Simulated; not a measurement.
Start from HfO$_{2}$ (space group Pca2_1, No. 29).

```xyz
12
Lattice="5.2283 0.0000 0.0000 0.0000 5.0172 0.0000 0.0000 0.0000 5.0416" Properties=species:S:1:pos:R:3 pbc="T T T"
Hf     0.1721     1.3424     1.2472
Hf     5.0562     3.6748     3.7679
Hf     2.7862     3.6748     1.2472
Hf     2.4421     1.3424     3.7679
O      1.9238     0.3596     0.5532
O      3.3044     4.6576     3.0740
O      4.5380     4.6576     0.5532
O      0.6903     0.3596     3.0740
O      1.2231     2.7108     5.0360
O      4.0052     2.3064     2.5152
O      3.8372     2.3064     5.0360
O      1.3910     2.7108     2.5152
```

Cartesian axes are those of the cell as printed.

Calculations: PBEsol/PAW, spin-orbit coupling left out.

Before the change:

The band gap comes out as 4.36 eV and the gap character comes out as indirect, Γ → k = (0.200, -1/2, 0.400) in the run's primitive reciprocal basis.

The change: compressive biaxial strain of 2.42 % in the plane normal to [001], as in epitaxy on a mismatched substrate; the out-of-plane cell vector and the atoms relax.

What does the calculation give for the band gap, out-of-plane strain and gap character after the change?

The band gap stays nearly the same (4.36 eV → 4.35 eV; the unstrained conduction-band minimum was located only on a 5×6×5 k-mesh, too coarse to settle the sign of so small a change); the out-of-plane strain amounts to +1.69 %; the gap character becomes indirect, Γ → Y (base: indirect, Γ → k = (0.200, -1/2, 0.400) in the run's primitive reciprocal basis).

Spin-orbit coupling, missing from the scalar runs, can matter with Hf. Whether these cells are dynamically stable was not tested. This is not the structure that HfO2 has at room temperature and ambient pressure.
